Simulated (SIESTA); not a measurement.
A self-consistent single point of Bi2Te3 (R3m, 5 atoms in the cell) with SIESTA.

Method of the run: GGA PBE, numerical atomic orbitals DZP, PseudoDojo PBE standard norm-conserving potentials (rewritten from UPF to PSML) (SIESTA 5.4.2).

```
CELL_PARAMETERS angstrom
     10.29289    -2.20095     0.00000
     10.29289     2.20095     0.00000
      9.82226     0.00000     3.78299
ATOMIC_POSITIONS crystal
  Bi 0.40163 0.40163 0.40163
  Bi 0.60000 0.60000 0.60000
  Te 0.00000 0.00000 0.00000
  Te 0.21000 0.21000 0.21000
  Te 0.79000 0.79000 0.79000
```

Reference input (self-consistent single point, DFT, GGA PBE, numerical atomic orbitals DZP, PseudoDojo PBE standard norm-conserving potentials (rewritten from UPF to PSML)): XC.functional = GGA; XC.authors = PBE; potentials = PseudoDojo PBE standard; PAO.BasisSize = DZP; PAO.EnergyShift = 0.01 Ry; MeshCutoff = 300 Ry; kgrid.MonkhorstPack = 3 3 3; OccupationFunction = FD; ElectronicTemperature = 0.01 eV; MaxSCFIterations = 150; SCF.Mixer.Method = Broyden; SCF.Mixer.Weight = 0.25. This run's input differs from it in these lines:

```diff
@@ -29,2 +29,3 @@
 PAO.EnergyShift              0.01 Ry
+PAO.SplitNorm                0.05
 MeshCutoff                   300 Ry
```

Log, with long lists cut:

```
        iscf     Eharris(eV)        E_KS(eV)     FreeEng(eV)     dDmax    Ef(eV) dHmax(eV)
   scf:    1   -13006.290520   -13000.534655   -13000.534655  0.820094 -2.817975  5.279119
   scf:    2   -13000.356314   -13001.207732   -13001.207732  0.086746 -2.964226  3.404473
   scf:    3   -13001.659103   -13001.689450   -13001.689450  0.049091 -3.025223  1.882132
   scf:    4   -13001.867462   -13001.797868   -13001.797868  0.044383 -3.139513  0.915695
   scf:    5   -13001.830211   -13001.817091   -13001.817091  0.023388 -3.213035  0.201384
   [... 6 lines left out ...]
   scf:   12   -13001.818601   -13001.818601   -13001.818601  0.000024 -3.222408  0.000645
   scf:   13   -13001.818601   -13001.818601   -13001.818601  0.000014 -3.222382  0.000361
   scf:   14   -13001.818601   -13001.818601   -13001.818601  0.000011 -3.222370  0.000331
   scf:   15   -13001.818601   -13001.818601   -13001.818601  0.000005 -3.222349  0.000160
SCF Convergence by DM+H criterion
max |DM_out - DM_in|         :     0.0000054105
max |H_out - H_in|      (eV) :     0.0001603934
SCF cycle converged after 15 iterations

Using DM_out to compute the final energy and forces

siesta: E_KS(eV) =           -13001.8186

siesta: E_KS - E_eggbox =    -13001.8186

siesta: Atomic forces (eV/Ang):
     1   -0.552662    0.000000   -0.068756
     2    0.299339   -0.000000    0.037240
     3    0.072226    0.000000    0.008986
     4   -0.302977   -0.000000   -0.037693
     5    0.483814   -0.000000    0.060190
   Tot   -0.000260    0.000000   -0.000032
   Max    0.552662
   Res    0.221715    sqrt( Sum f_i^2 / 3N )
   Max    0.552662    constrained

Stress tensor Voigt[x,y,z,yz,xz,xy] (kbar):      -14.30      -24.63      -24.47       -0.00        1.28        0.00
   [... lines left out ...]
siesta: FreeEng =    -13001.818601
siesta: Cell volume =        171.400923 Ang**3
siesta:          21.13047798         -5.45597477  kBar
   [... lines left out ...]
              2.005   2.003   2.003   2.005   2.003   0.064   0.051   0.030

              0.077   0.037

mulliken: Qtot =       78.000

Mulliken Atomic Populations:
Atom #   charge [q] valence [e]  Species
     1    -0.128465   15.128465  Bi
     2    -0.133577   15.133577  Bi
     3     0.109599   15.890401  Te
     4     0.070376   15.929624  Te
     5     0.082066   15.917934  Te
 Total     0.000000
```

The run converged in 15 iterations. Against the reference run the free energy goes down by 33.6 meV/atom, the pressure goes from 2.35 to 2.11 GPa, the largest force goes from 0.639 to 0.557 eV/Å and the gap on the mesh moves little (0.302 to 0.296 eV).

The starting cell has typed, rounded lattice constants, without a prior relaxation at this level. Its lattice was rescaled by up to half a per cent. One atom was moved a little off its site on purpose. Spin-orbit coupling is off. Values carry the incompleteness of an atom-centred basis.

Cost on one core of a shared machine: roughly 3 min.
